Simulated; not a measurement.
## Effect of biaxial strain −3.44 %, plane normal [001], relaxed out of plane on WS2

Start from WS2 in the 2H-MoS2 type structure (space group P6_3/mmc, No. 194; a = 3.154 Å, c = 12.137 Å; layered, stacked along the Cartesian z axis). Axes: x lies along a and z along c of the hexagonal cell.

Perturbation: biaxial strain −3.44 %, plane normal [001], relaxed out of plane (Cartesian); in-plane vectors clamped, the third vector and the atoms free.

All numbers come from PBE-D3(BJ), scalar-relativistic without spin-orbit coupling. Γ-centred 12×12×3 mesh, Fermi–Dirac width 0.05 eV.

| quantity | base | changed | shift |
|---|---|---|---|
| volume per atom | 17.43 Å³ | 16.44 Å³ | -0.99 Å³ |
| space group | P6_3/mmc (No. 194) | P6_3/mmc (No. 194) | – |
| shortest interatomic distance | 2.407 Å | 2.388 Å | -0.0198 Å |
| pressure (mean of the normal stresses, compression positive) | 0.00 GPa | 7.92 GPa | +7.92 GPa |
| band gap | 0.88 eV | 0.97 eV | +0.09 eV |
| width of the top valence band | 1.88 eV | 1.62 eV | -0.26 eV |
| electron mass | – | 0.36 mₑ out of plane, 0.43 mₑ in plane (off the special points) | – |
| valence-band top at Γ (three highest levels, from the VBM) | 0.00, -1.30, -1.42 eV | 0.00, -1.47, -1.53 eV | – |
| out-of-plane strain | – | +1.18 % | – |
| ratio −ε⊥/ε∥ | – | 0.34 | – |
| mean in-plane stress (compression positive) | – | +11.9 GPa | – |

With W present, leaving out spin-orbit coupling can change the band edges. Effective masses come from finite differences of ±0.01 Å⁻¹. No phonon test of stability was made.
